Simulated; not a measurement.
Sn on the 1x1 (110) surface of bcc V, one in a 2x2 cell, energies for each (25.4 Å²). Energies are against an atom of beta tin, without zero-point or thermal terms; each row is named by its start.

The numbers are results of PBE (plane waves to 420 eV, PAW), not measurements.

Q: Which site binds most strongly?
(A) top V
(B) bridge V-V (span 2.6 Å)
(C) bridge V-V (span 3.0 Å)

A: C, bridge V-V (span 3.0 Å). Adsorption energies: bridge V-V (span 3.0 Å) -0.80 eV; bridge V-V (span 2.6 Å) -0.69 eV; top V -0.66 eV.
